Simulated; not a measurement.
Start of a relaxation of (Ga,In)As alloy cell GaInAs2 (wurtzite start), prepared with a machine-learned potential:

```
CELL_PARAMETERS angstrom
      8.43050     0.00039    -0.00029
      0.00034     7.30052    -0.00013
     -0.00024    -0.00013     6.94177
ATOMIC_POSITIONS crystal
  Ga 0.00229 0.33445 0.99953
  In 0.49713 0.33126 0.99764
  Ga 0.24690 0.83512 0.00014
  Ga 0.75289 0.83147 0.99780
  Ga 0.24634 0.16404 0.50636
  In 0.75383 0.16745 0.50368
  In 0.49699 0.67012 0.50341
  In 0.00339 0.66484 0.50591
  As 0.01308 0.32636 0.36209
  As 0.48668 0.32523 0.38182
  As 0.24891 0.85061 0.36183
  As 0.75103 0.83176 0.35569
  As 0.23816 0.15939 0.86660
  As 0.76229 0.16010 0.88729
  As 0.49910 0.68280 0.88728
  As 0.00099 0.66499 0.89094
```

Computed with PBE (plane waves to 420 eV, PAW). No spin–orbit coupling. Its k-point mesh 3×4×4, Fermi–Dirac width 0.01 eV.

Held fixed: nothing of the cell; free forces relaxed under 0.03 eV/Å.

**Question.** What does it relax into, and how much energy is released?

**Answer.** The energy falls by 0.038 eV, and the end has space group P1.

```
CELL_PARAMETERS angstrom
      8.42345    -0.00189     0.00020
     -0.00164     7.28027    -0.00005
      0.00016    -0.00004     6.92652
ATOMIC_POSITIONS crystal
  Ga 0.00414 0.33029 0.99986
  In 0.49618 0.33235 0.00118
  Ga 0.24544 0.83906 0.99957
  Ga 0.75491 0.83305 0.00181
  Ga 0.24559 0.16492 0.49981
  In 0.75411 0.16396 0.50156
  In 0.49423 0.67154 0.50269
  In 0.00539 0.66503 0.50202
  As 0.01266 0.32666 0.36216
  As 0.48738 0.32557 0.38674
  As 0.24841 0.85207 0.36165
  As 0.75110 0.82699 0.36064
  As 0.23762 0.15985 0.86346
  As 0.76240 0.16068 0.88756
  As 0.49911 0.68602 0.88783
  As 0.00133 0.66194 0.88947
```
